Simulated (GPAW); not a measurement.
A self-consistent single point of Hf (Fm-3m, 1 atom in the cell) with GPAW

Computed with LDA (Perdew-Wang 92), GPAW PAW datasets LDA (gpaw-data 1.0.1) (plane waves; GPAW).

This input was run:

```python
from ase import Atoms
from ase.units import GPa
from gpaw import GPAW

atoms = Atoms(['Hf'],
              cell=[[0.000000, 2.220000, 2.220000],
                    [2.220000, 0.000000, 2.220000],
                    [2.220000, 2.220000, 0.000000]],
              scaled_positions=[[0.000000, 0.000000, 0.000000]],
              pbc=True)

calc = GPAW(mode={'name': 'pw', 'ecut': 600},
            xc='LDA',
            kpts=(13, 13, 13),
            occupations={'name': 'fermi-dirac', 'width': 0.05},
            nbands=-9,
            convergence={'forces': 0.001},
            symmetry={'symmorphic': False, 'tolerance': 0.0005},
            maxiter=150)

atoms.calc = calc

energy = atoms.get_potential_energy()
print('Energy (eV):', round(energy, 6))
forces = atoms.get_forces()
print('Forces (eV/Ang):')
print(forces.round(5))
stress = atoms.get_stress()
print('Stress (GPa, Voigt):', (stress / GPa).round(4))
```

Output, abridged:

```
Input parameters:
  convergence: {forces: 0.001}
  kpts: [13 13 13]
  maxiter: 150
  mode: {ecut: 600,
         name: pw}
  nbands: -9
  occupations: {name: fermi-dirac,
                width: 0.05}
  symmetry: {symmorphic: False,
             tolerance: 0.0005}

species:
  Hf:
    name: Hafnium
    Z: 72.0
    valence: 12
    core: 60
    charge: 0.0
    file: Hf.LDA.gz

    # Using partial waves for Hf as LCAO basis

Reference energy: -409641.328488  # eV

Spin-paired calculation

Convergence criteria:
 Maximum [total energy] change in last 3 cyles: 0.0005 eV / valence electron
 Maximum integral of absolute [dens]ity change: 0.0001 electrons / valence electron
 Maximum integral of absolute [eigenst]ate change: 4e-08 eV^2 / valence electron
 Maximum change in the atomic [forces] across last 2 cycles: 0.001 eV/Ang OR
Maximum error relative to the maximum force is below inf
 Maximum number of scf [iter]ations: 150

Symmetries present (total): 48
Symmetries with fractional translations: 0
2197 k-points: 13 x 13 x 13 Monkhorst-Pack grid
84 k-points in the irreducible part of the Brillouin zone
       k-points in crystal coordinates                weights
   0:     0.00000000    0.00000000    0.00000000          1/2197
   1:     0.07692308    0.07692308    0.00000000          6/2197
   2:     0.07692308    0.07692308    0.07692308          8/2197
   [... 7 lines left out ...]
          ...
  83:     0.46153846    0.46153846    0.46153846          8/2197

Wave functions: Plane wave expansion
  Cutoff energy: 600.000 eV
  Number of coefficients (min, max): 721, 748
  Pulay-stress correction: 0.000000 eV/Ang^3 (de/decut=0.000000)

Occupation numbers: Fermi-Dirac:
  width: 0.0500  # eV

Eigensolver

Densities:
  Coarse grid: 18*18*18 grid
  Fine grid: 36*36*36 grid
  Total Charge: 0.000000

Density mixing:
  Method: separate
  Backend: pulay
  Linear mixing parameter: 0.05
  old densities: 5
  Damping of long wavelength oscillations: 50

Hamiltonian:
  XC and Coulomb potentials evaluated on a 36*36*36 grid
  External potential:
    NoExternalPotential

Number of atoms: 1
Number of atomic orbitals: 13
Number of bands in calculation: 15
Number of valence electrons: 12
Bands to converge: occupied

Density initialized from atomic densities
  13 bands from LCAO basis set
  2 bands from random numbers

Atomic positions and initial magnetic moments

Positions:
   0 Hf     0.000000    0.000000    0.000000    ( 0.0000,  0.0000,  0.0000)

Unit cell:
           periodic     x           y           z      points  spacing
  1. axis:    yes    0.000000    2.220000    2.220000    18     0.1424
  2. axis:    yes    2.220000    0.000000    2.220000    18     0.1424
  3. axis:    yes    2.220000    2.220000    0.000000    18     0.1424

  Lengths:   3.139554   3.139554   3.139554
  Angles:   60.000000  60.000000  60.000000

Effective grid spacing dv^(1/3) = 0.1554

     iter     time        total  log10-change:
                         energy   eigst   dens  force
iter:   1 --:--:--    -8.335938
iter:   2 --:--:--    -8.323624   -2.09  -1.38
iter:   3 --:--:--    -8.252821   -1.99  -1.40
iter:   4 --:--:--    -8.257985   -3.76  -2.17
iter:   5 --:--:--    -8.249040   -2.97  -2.18
iter:   6 --:--:--    -8.247947   -4.27  -2.81
iter:   7 --:--:--    -8.248125c  -5.17  -3.19
iter:   8 --:--:--    -8.247917c  -4.89  -2.88
iter:   9 --:--:--    -8.247917c  -7.02  -4.93c
iter:  10 --:--:--    -8.247917c  -9.27c -4.97c
iter:  11 --:--:--    -8.247916c  -9.10c -4.98c -24.11c

Converged after 11 iterations.

Dipole moment: (-0.000000, 0.000000, -0.000000) |e|*Ang

Energy contributions relative to reference atoms: (reference = -409641.328488)

Kinetic:         +4.603788
Potential:       -4.213452
External:        +0.000000
XC:              -8.138437
Entropy (-ST):   -0.012058
Local:           -0.493786
SIC:             +0.000000
--------------------------
Free energy:     -8.253945
Extrapolated:    -8.247916

Showing only first 2 kpts
 Kpt  Band  Eigenvalues  Occupancy
  0     4      2.50433    2.00000
  0     5     11.06786    0.00000
  0     6     11.06786    0.00000
  0     7     11.06786    0.00000

  1     4      2.78646    2.00000
  1     5     10.74697    0.00000
  1     6     11.23536    0.00000
  1     7     11.23536    0.00000

Fermi level: 9.71779

No gap
No difference between direct/indirect transitions
Energy (eV): -8.247916

Forces in eV/Ang:
  0 Hf    0.00000    0.00000   -0.00000

Stress tensor:
     0.032214    -0.000000     0.000000
    -0.000000     0.032214     0.000000
     0.000000     0.000000     0.032214
Stress (GPa, Voigt): [ 5.1613  5.1613  5.1613  0.      0.     -0.    ]
```

The run converged in 11 iterations. GPAW prints stress with tension positive.

This is fcc hafnium, not the hcp phase that is stable at ambient conditions. The starting cell comes from a database of published, mostly measured structures (it also holds non-ambient and calculated ones), without a prior relaxation at this level. Spin-orbit coupling is off. With a pressure of about -5 GPa the cell is away from its equilibrium volume at this level.

Cost on one core of a shared machine: roughly 30 s.
